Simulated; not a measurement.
# Predicting one run from its neighbours: the energy against the vacuum, a (110) slab of CsCl (cut from a parent of space group no. 221; 8 atoms in the cell)

```
CELL_PARAMETERS angstrom
      4.14060     0.00000     0.00000
      0.00000     5.85569     0.00000
      0.00000     0.00000    38.78349
ATOMIC_POSITIONS crystal
  Cs 0.00000 0.25000 0.38676
  Cl 0.50000 0.75000 0.38676
  Cs 0.00000 0.75000 0.46225
  Cl 0.50000 0.25000 0.46225
  Cs 0.00000 0.25000 0.53775
  Cl 0.50000 0.75000 0.53775
  Cs 0.00000 0.75000 0.61324
  Cl 0.50000 0.25000 0.61324
```

Computed with PBE (plane waves, PAW).

Base settings: basis.ecutwfc = 420 eV; kpoints.mp_grid.grid = 5 3 1; hamiltonian.xc = pbe; hamiltonian.pseudopotentials = {kind: paw} (the program's default PAW files); scf.occupations.method = fermi_dirac; scf.occupations.width = 0.02 eV.

The last step of the ladder, which sets the zero, is vacuum between outermost atoms (Å) = 30.0.

The starting cell has typed, rounded lattice constants, without a prior relaxation at this level. The slab is cut from that crystal, and its faces are unrelaxed. Its lattice was rescaled by up to half a per cent. Spin polarisation is off, though cut faces can carry moments; a gap of a slab can lie between surface states.

The differences are negative here: closer images bind.

An empirical form: the interaction of two facing surfaces decays exponentially with the gap, by the tails of the wave functions or, on ionic faces, by the in-plane pattern of charges: ln|ΔF| = a + b·d. One k-point is taken across the vacuum.

```
vacuum (Å)  size of F less the last step's (meV/atom)  ln of it
----------  -----------------------------------------  --------
4.0                                             27.59     3.317
5.0                                             10.26     2.328
6.0                                              3.50     1.253
7.0                                                 ?         ?
8.0                                              0.39    -0.942
```

### Question
Fit the line to the 4 rows given and predict the withheld one.

### Answer
Means: x̄ = 5.7500, ȳ = 1.4890. Σ(x − x̄)(y − ȳ) = -9.357 and Σ(x − x̄)² = 8.750, so b = -1.069 and a = ȳ − b·x̄ = 7.6357; the decay length is 0.94 Å. The largest residual of the fitted rows is 0.043. At x = 7.0 the line gives 0.153, that is 1.17 meV/atom. The run gave 1.17 meV/atom, a miss of 0.00 meV/atom (0 %). The table is a window of a longer ladder. The rows were chosen because the form fits them, the withheld one included, so this shows the method and is no test of the form.

Left out of this page: 7 runs of the series outside the window shown, repeating another row's setting, or not comparable.

Keys are those of the program.
